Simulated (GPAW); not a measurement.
GPAW run on Rb (Im-3m, 1 atom in the cell): self-consistent single point.

Level of theory: PBEsol, GPAW PAW datasets PBEsol (made by gpaw-setup) (plane waves; GPAW).

```xyz
1
Lattice="-2.7826 2.7826 2.7826 2.7826 -2.7826 2.7826 2.7826 2.7826 -2.7826" Properties=species:S:1:pos:R:3 pbc="T T T"
Rb     0.0000     0.0000     0.0000
```

Reference input (self-consistent single point, DFT PBE, plane waves, GPAW PAW datasets PBE (gpaw-data 1.0.1)): mode = pw; ecut = 600 eV; xc = PBE; kpts = 11 11 11; mesh shift (steps) = 0 0 0; occupations.name = methfessel-paxton; occupations.width = 0.272 eV; occupations.order = 0; nbands = -9; convergence.forces = 0.001 eV/Å; symmetry.symmorphic = false; symmetry.tolerance = 0.0005. This run's input differs from it in these lines:

```diff
@@ -12,3 +12,3 @@
 calc = GPAW(mode=PW(600),
-            xc='PBE',
+            xc='PBEsol',
             kpts=(11, 11, 11),
```

Its files differ too (potentials: GPAW PAW datasets PBEsol (made by gpaw-setup)).

The program printed (abridged):

```
     iter     time        total  log10-change:
                         energy   eigst   dens  force
iter:   1 --:--:--    -1.144011
iter:   2 --:--:--    -1.121768   -2.75  -1.33
iter:   3 --:--:--    -0.990906   -2.24  -1.37
iter:   4 --:--:--    -0.990473   -3.92  -1.82
iter:   5 --:--:--    -0.992917c  -3.53  -1.76
iter:   6 --:--:--    -0.992872c  -4.25  -2.46
iter:   7 --:--:--    -0.992860c  -5.56  -3.08
iter:   8 --:--:--    -0.992876c  -6.57  -2.98
iter:   9 --:--:--    -0.992875c  -6.96  -3.88
iter:  10 --:--:--    -0.992876c  -7.25  -4.69c
iter:  11 --:--:--    -0.992875c  -7.31  -4.10c
iter:  12 --:--:--    -0.992875c  -8.72c -5.81c
iter:  13 --:--:--    -0.992875c -10.10c -6.01c -24.40c
Converged after 13 iterations.

Dipole moment: (-0.000000, 0.000000, 0.000000) |e|*Ang

Energy contributions relative to reference atoms: (reference = -81052.931720)

Kinetic:         +1.242277
Potential:       -1.004860
External:        +0.000000
XC:              -1.198672
Entropy (-ST):   -0.032285
Local:           -0.015477
SIC:             +0.000000
--------------------------
Free energy:     -1.009017
Extrapolated:    -0.992875

Showing only first 2 kpts
 Kpt  Band  Eigenvalues  Occupancy
  0     2    -11.56652    2.00000
  0     3    -11.56652    2.00000
  0     4     -0.74424    2.00000
  0     5      5.03617    0.00000

  1     2    -11.56960    2.00000
  1     3    -11.56653    2.00000
  1     4     -0.64156    2.00000
  1     5      4.87913    0.00000

Fermi level: 1.30176

No gap
No difference between direct/indirect transitions
Energy (eV): -0.992875

Forces in eV/Ang:
  0 Rb    0.00000    0.00000   -0.00000

Stress tensor:
     0.000017     0.000000     0.000000
     0.000000     0.000017    -0.000000
     0.000000    -0.000000     0.000017
Stress (GPa, Voigt): [ 0.0027  0.0027  0.0027 -0.      0.      0.    ]
```

The run converged in 13 iterations. GPAW prints stress with tension positive. Against the reference run the pressure goes from 0.17 to 0.00 GPa.

The starting cell has typed, rounded lattice constants, without a prior relaxation at this level. Its lattice was rescaled by a random factor within 2.5 % of one.
